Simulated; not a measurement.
Registries of GaN-ML on ZnO-ML (ZnO-ML and GaN-ML a predicted or substrate-bound sheet, here free; layers strained to one cell); energies are over the lowest registry tried, which need not be among these:

A. antiparallel, no shift; facing Ga atop O and N atop Zn
B. antiparallel, shifted by (1/3,2/3); facing N atop O
C. parallel, shifted by (2/3,1/3); facing N atop Zn
D. parallel, shifted by (1/3,2/3); facing Ga atop O
E. parallel, no shift; facing Ga atop Zn and N atop O

Computed with PBE+D3(BJ) (plane waves to 420 eV, PAW). Scalar-relativistic, without spin–orbit coupling; PBE gaps are too small against experiment. A dipole correction is on.

Q: Order them by energy over the lowest registry, lowest first.

A: A (0.0 meV/Å²), D (24.8 meV/Å²), C (26.5 meV/Å²), B (43.0 meV/Å²), E (44.4 meV/Å²)
